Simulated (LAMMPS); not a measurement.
Symmetric tilt boundaries about [001] in Ta (bcc) at 0 K, each the lowest of many starting structures.

Model: machine-learned potential (static), pair style snap, file Ta06A.snap; code LAMMPS.

```
rotation (°)     energy   Σ  excess volume  plane
------------  ---------  --  -------------  -----
22.6          1.34 J/m²  13         0.09 Å  (510)
28.1          1.47 J/m²  17         0.05 Å  (410)
36.9          1.48 J/m²   5         0.04 Å  (310)
53.1          1.52 J/m²   5         0.14 Å  (210)
67.4          1.30 J/m²  13         0.09 Å  (320)
73.7          1.13 J/m²  25         0.06 Å  (430)
```
